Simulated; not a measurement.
Te on the C site (Te_C) in diamond: one set of geometries, relaxed with PBE, evaluated (PAW, plane waves to 420 eV, 500 eV under r2SCAN) with PBE, r2SCAN.

Set-up: 64-site cell; 2×2×2 shifted k-points; start: the C site; no spin–orbit coupling; not converged in cell size; flagged in the runs: a doubtful potential alignment.

```tsv
quantity	PBE	r2SCAN
host gap (eV)	4.13	4.34
ε(0/−1) above the VBM (eV)	not bound	not settled
neutral formation energy against graphite, trigonal Te (eV)	20.10	20.66
```

PBE narrows the gap by 0.21 eV against r2SCAN, the highest level run.

"Not bound" means that the carrier spreads over host band states in this cell; a shallow level, bound over tens of ångströms, can't be resolved here.

The program is an electronic-structure code.
